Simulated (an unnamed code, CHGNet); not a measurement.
For BaCd2P2 (P-3m1, No. 164; start mp-8279), the machine-learned potential CHGNet-r²SCAN (trained on r²SCAN data) gives:

- lattice constant a = 4.442 Å
- c axis length = 7.657 Å

Q: What does PBEsol (plane waves, PAW; the unnamed code) give for the same quantities?

A: 
- lattice constant a: 4.368 Å (falls by 1.7 %)
- lattice parameter c: 7.468 Å (falls by 2.5 %)

Changes are worked out from the printed values.

Unless a cell is named, each level is at its own relaxed cell (CHGNet-r²SCAN 26.17, PBEsol 24.68 Å³/atom).

Caveats: the relaxation could not lower the start's symmetry, so the cell can be a saddle point above a distorted one (CHGNet-r²SCAN, PBEsol). The unnamed code's density-functional and Hartree–Fock values are scalar-relativistic unless marked +SOC, with PAW data made under PBE.

A start named mp-… is a Materials Project structure, which can be a computed phase never made.
